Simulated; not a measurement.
**(ZnS)6/(CdS)6 wurtzite (0001) superlattice on CdS +2.0% (ZnS held in this type, which need not be the stable form)**

A (0001) superlattice of 6 layers of ZnS and 6 of CdS (both in the wurtzite type), in-plane lattice that of CdS strained by +2 %; the cell holds Zn6S12Cd6 (ZnS held in this type, which need not be the stable form). Offsets are the edge of CdS less that of ZnS.

Methods: PBE (plane waves to 420 eV, PAW); HSE06 (plane waves to 420 eV, PAW). Geometries and values that name no level are of the first. No spin–orbit coupling; PBE gaps are too small against experiment. Its k-point mesh 9×9×1, Fermi–Dirac width 0.01 eV. HSE06 ran on meshes of its own (6×6×4, 6×6×3); its edges and gaps are taken over the mesh and over extra points off it, mostly where PBE has its edges.

period: 37.89 Å
in-plane lattice vector: 4.280 Å
strain of bulk ZnS held on this lattice, in plane and along the normal: +11.32 %, then -5.84 %
strain of bulk CdS held on this lattice, in plane and along the normal: +2.00 %, then -1.73 %
PBE gap of the superlattice over the mesh and listed points off it: 1.09 eV
slope of the mean potential energy in ZnS: -1.9 MV/cm × e
slope of the mean potential energy in CdS: +1.9 MV/cm × e
valence offset, CdS less ZnS (PBE): +0.10 eV
conduction offset, CdS less ZnS (PBE): -0.16 eV
alignment (PBE): type I (straddling)
valence offset, CdS less ZnS (HSE06 edges on the PBE line-up): +0.12 eV
conduction offset, CdS less ZnS (HSE06 edges on the PBE line-up): -0.23 eV
alignment (HSE06 edges on the PBE line-up): type I (straddling)

```
CELL_PARAMETERS angstrom
      4.28022     0.00000     0.00000
     -2.14011     3.70678     0.00000
      0.00000     0.00000    37.88883
ATOMIC_POSITIONS crystal
  Zn 0.33333 0.66667 0.99531
  S  0.33333 0.66667 0.05745
  Zn 0.66667 0.33333 0.07312
  S  0.66667 0.33333 0.13538
  Zn 0.33333 0.66667 0.15118
  S  0.33333 0.66667 0.21342
  Zn 0.66667 0.33333 0.22919
  S  0.66667 0.33333 0.29143
  Zn 0.33333 0.66667 0.30725
  S  0.33333 0.66667 0.36947
  Zn 0.66667 0.33333 0.38527
  S  0.66667 0.33333 0.44751
  Cd 0.33333 0.66667 0.46795
  S  0.33333 0.66667 0.53578
  Cd 0.66667 0.33333 0.55661
  S  0.66667 0.33333 0.62444
  Cd 0.33333 0.66667 0.64526
  S  0.33333 0.66667 0.71310
  Cd 0.66667 0.33333 0.73392
  S  0.66667 0.33333 0.80176
  Cd 0.33333 0.66667 0.82255
  S  0.33333 0.66667 0.89038
  Cd 0.66667 0.33333 0.91126
  S  0.66667 0.33333 0.97925
```
